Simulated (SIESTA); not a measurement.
# Short convergence ladders for a (110) slab of ZnTe (cut from a parent of space group no. 216; 8 atoms in the cell)

```yaml
crystal:
  lattice:
    - [6.08170, 0.00000, 0.00000]
    - [0.00000, 4.30041, 0.00000]
    - [0.00000, 0.00000, 20.45061]
  atoms:
    - { symbol: Te, position: [0.25000, 0.25000, 0.34229] }
    - { symbol: Te, position: [0.75000, 0.75000, 0.44743] }
    - { symbol: Te, position: [0.25000, 0.25000, 0.55257] }
    - { symbol: Te, position: [0.75000, 0.75000, 0.65771] }
    - { symbol: Zn, position: [0.00000, 0.25000, 0.44743] }
    - { symbol: Zn, position: [0.50000, 0.75000, 0.34229] }
    - { symbol: Zn, position: [0.00000, 0.25000, 0.65771] }
    - { symbol: Zn, position: [0.50000, 0.75000, 0.55257] }
```

Base method: GGA PBE, numerical atomic orbitals TZP, PseudoDojo PBE standard norm-conserving potentials (rewritten from UPF to PSML) (SIESTA).

Base settings: XC.functional = GGA; XC.authors = PBE; potentials = PseudoDojo PBE standard; PAO.BasisSize = TZP; PAO.EnergyShift = 0.01 Ry; MeshCutoff = 400 Ry; kgrid.MonkhorstPack = 2 3 1; OccupationFunction = FD; ElectronicTemperature = 580.23 K; MaxSCFIterations = 150.

Core times come from one kind of shared machine, to one figure; runs under 30 s give none.

**The vacuum**

The mesh stays at the base's, so the ladder's end is converged at best in this setting alone.

Only quantities that move along the ladder and can be compared are tabulated; forces are left out, as grid noise moves with the cell; the gap is left out on so coarse a mesh.

| vacuum between outermost atoms (Å) | free energy less the last step's (meV/atom) |
|---|---|
| 3.0 | -139.03 |
| 4.0 | -37.02 |
| 5.0 | -2.71 |
| 6.0 | -1.47 |
| 7.0 | -0.58 |
| 8.0 | -0.12 |
| 10.0 | -0.09 |
| 12.0 | 0.18 |
| 14.0 | -0.04 |
| 17.0 | -0.02 |
| 20.0 | -0.08 |
| 25.0 | -0.05 |
| 30.0 | 0.00 |

Smallest vacuum between outermost atoms (Å) that holds the free energy within 0.5 meV/atom of the last step, with all finer ones: 8.0; the step before is off by 0.58 meV/atom.

**The k-point mesh**

Only quantities that move along the ladder and can be compared are tabulated.

```csv
kgrid.MonkhorstPack,free energy less the last step's (meV/atom),largest difference of a force vector from the last step's (eV/Å)
1 2 1,133.69,0.305
2 2 1,139.12,0.154
2 3 1,30.27,0.048
3 4 1,7.88,0.012
4 5 1,2.36,0.004
4 6 1,0.78,0.001
5 7 1,0.28,0.001
6 8 1,0.11,0.000
7 9 1,0.04,0.000
8 11 1,0.01,0.000
9 12 1,0.00,0.000
10 14 1,0.00,0.000
```

Coarsest kgrid.MonkhorstPack that holds the free energy within 1 meV/atom of the last step, with all finer ones: 4 6 1; the step before is off by 2.4 meV/atom.

Coarsest kgrid.MonkhorstPack that holds the forces within 0.01 eV/Å of the last step, with all finer ones: 4 5 1; the step before is off by 0.012 eV/Å.

**The cutoff of the real-space grid**

The mesh stays at the base's, so the ladder's end is converged at best in this setting alone.

Only quantities that move along the ladder and can be compared are tabulated; the gap is left out on so coarse a mesh.

| MeshCutoff | free energy less the last step's (meV/atom) | largest difference of a force vector from the last step's (eV/Å) | core time / last (rough) |
|---|---|---|---|
| 200 Ry (214 Ry used) | -13.02 | 0.018 | 0.5 |
| 240 Ry (244 Ry used) | -7.00 | 0.007 | 0.6 |
| 280 Ry (306 Ry used) | -4.62 | 0.003 | 0.5 |
| 340 Ry (344 Ry used) | -2.97 | 0.002 | 0.8 |
| 400 Ry (413 Ry used) | -1.75 | 0.003 | 0.6 |
| 480 Ry (482 Ry used) | -0.89 | 0.005 | 1 |
| 600 Ry (605 Ry used) | -0.48 | 0.004 | 1 |
| 800 Ry (856 Ry used) | 0.00 | 0.000 | 1 |

State of the free energy at the end of the ladder: still drifting one way, by 0.89 meV/atom over the last two steps, so the last step is no safe reference.

Coarsest MeshCutoff that holds the forces within 0.01 eV/Å of the last step, with all finer ones: 240 Ry (244 Ry used); the step before is off by 0.018 eV/Å.

On the base run: the starting cell has typed, rounded lattice constants, without a prior relaxation at this level. The slab is cut from that crystal, and its faces are unrelaxed. Its lattice was rescaled by up to half a per cent. Spin polarisation is off, though cut faces can carry moments; a gap of a slab can lie between surface states. Values carry the incompleteness of an atom-centred basis. In the base run, forces exceed 1 eV/Å.
